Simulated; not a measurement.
The parent structure is Fe₂O₃ in the corundum structure (space group R-3c, No. 167; a = 4.7736 Å, c = 13.3117 Å (hexagonal axes); ferromagnetic, with iron in a low-spin state).

Level of theory: Kohn–Sham DFT with the PBE functional, run with PAW and 420 eV plane waves, no spin-orbit coupling, earlier PAW set.

For the base:

| Item | Result |
|---|---|
| Volume per atom | 8.76 Å³ |
| Largest site moment | 0.86 μB |

The change: a hydrostatic pressure of 3 GPa.

Q: Predict the new volume per atom and largest site moment.

A: The volume per atom decreases by 0.10 Å³, from 8.76 Å³ to 8.66 Å³; the largest site moment stays 0.86 μB.

Load acts through the strain it causes; cell and atoms are relaxed under it. No phonon test of stability was made. No Hubbard U is applied and the magnetic state is the run's own (Fe2O3 ferromagnetic); antiferromagnetic orders, which fit in the same primitive cell, and high-spin iron are not covered here and would change the volume, the moments and the gap. In its common phase, real Fe2O3 is an antiferromagnetic insulator at low temperature, with high-spin iron, much larger site moments and a larger volume than this low-spin state.
